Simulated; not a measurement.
Consider the following.

```
AlLaO3
1.0
    3.76222     0.00000     0.00000
    0.00000     3.76222     0.00000
    0.00000     0.00000     3.77850
La Al O
1 1 3
Direct
  0.50000   0.50000   0.50000
  0.00000   0.00000   0.00000
  0.00000   0.50000   0.00000
  0.50000   0.00000   0.00000
  0.00000   0.00000   0.50000
```

These are PBEsol with spin-orbit coupling, rigid bands (plane waves, PAW) values and carry that method's errors. Condition of this run: biaxial stress xx = yy = 1 GPa (compression positive) (the target of the relaxation). Cell: perovskite without octahedral tilts (LaAlO₃ at room temperature is rhombohedral, with tilted octahedra); cell and atoms relaxed with PBEsol, then loaded as said. The 300 K below sets only the carriers' occupations.

Problem. Predict the electron conductivity mass (n e² τ/σ) at 300 K, by direction if it differs.

Solution. 0.61 (x), 0.61 (y), 0.49 (z) mₑ.

Problem. What conductivity effective mass do dilute holes have at 300 K?

Solution. 1.21 (x), 1.21 (y), 3.0 (z) mₑ.

Problem. And the band gap?

Solution. 3.40 eV at this level; semilocal functionals usually fall short of the measured gap.

Rigid bands, one relaxation time for all states, no polarons.
